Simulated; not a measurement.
An input (PBE (PAW, spin-orbit coupling left out), earlier PAW set):

Input:
```yaml
crystal:
  lattice:
    - [3.6735061794, 0, 0]
    - [0, 3.6735061794, 0]
    - [0, 0, 17.5975611302]
  atoms:
    - { symbol: O, position: [0.25, -0.25, 0.4261954225] }
    - { symbol: Sr, position: [0.75, 0.25, 0.4261954225] }
    - { symbol: O, position: [0.75, -0.75, 0.5738045775] }
    - { symbol: Sr, position: [1.25, -0.25, 0.5738045775] }
basis: { ecutwfc: 420, ecutrho_ratio: 4, xc_grid: 2, fft_grid_basis: typed }
kpoints: { mp_grid: { grid: [9, 9, 1] } }
hamiltonian:
  xc: pbe
  dispersion: none
  pseudopotentials: { paw: { folder: ./paw }, kind: paw }
scf: { occupations: { method: fermi_dirac, width: 0.05 }, convergence: { dr2_threshold: 0.0000000004 } }
relax: { f_tol: 0.01, max_steps: 50 }
output: { forces: true, stress: true }
checkpoint: { write: state.ck, write_every: 1000 }
```

Problem. Which symmetry and how many k-points will the program report, and about how many plane waves at Γ?

Solution. Space group P4/nmm (ITA 129) with 16 operations, k-points 15 of 81, and 4675 plane waves at Γ.

Stability against distortions was not tested. The cell was made from SrO in the rock salt structure (space group Fm-3m, No. 225) by this change: a free-standing slab of 2 layers (4 atoms, 2 a layer) is cut normal to the z axis, with 15 Å of vacuum and the in-plane cell held at bulk.
